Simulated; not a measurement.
# FeSe2, point defects

Base system: a 12-atom supercell of FeSe2 (space group Pnnm, No. 58; a = 4.722 Å, b = 5.689 Å, c = 3.546 Å; non-magnetic) at its relaxed geometry.

One neutral defect a cell, atoms relaxed at fixed cell.

Calculations: PBEsol, spin-orbit coupling left out.

```json
[
 {"change": "perfect supercell", "pressure": "0.0 GPa", "largest displacement of a host atom from its site in the perfect cell": "–"},
 {"change": "Fe interstitial (started 1.91 Å from the nearest host atom)", "pressure": "9.7 GPa", "largest displacement of a host atom from its site in the perfect cell": "0.20 Å"},
 {"change": "Se on a Fe site (antisite), symmetric start", "pressure": "16.5 GPa", "largest displacement of a host atom from its site in the perfect cell": "0.22 Å"},
 {"change": "Te on a Se site", "pressure": "5.2 GPa", "largest displacement of a host atom from its site in the perfect cell": "0.09 Å"},
 {"change": "Cu on a Fe site", "pressure": "6.2 GPa", "largest displacement of a host atom from its site in the perfect cell": "0.09 Å"}
]
```

The magnetic state is the one reached from the starting moments; the real material's order can differ, and small cells can't hold many antiferromagnetic ones. The cell is small, so the values are those of an ordered compound at a high defect concentration; dilute-limit values will differ. A case with no gap was solved on a k-mesh chosen for an insulator, which is coarse for it. Defects with a symmetric start kept the site's symmetry and may sit on a saddle; the others started slightly shaken. Seeded moments were not kept for Fe interstitial (started 1.91 Å from the nearest host atom), the base, Se on a Fe site (antisite) and Te on a Se site and more. Spin-polarised in the final run: Fe interstitial (started 1.91 Å from the nearest host atom), Se on a Fe site (antisite), Te on a Se site and Cu on a Fe site; the other runs are not.
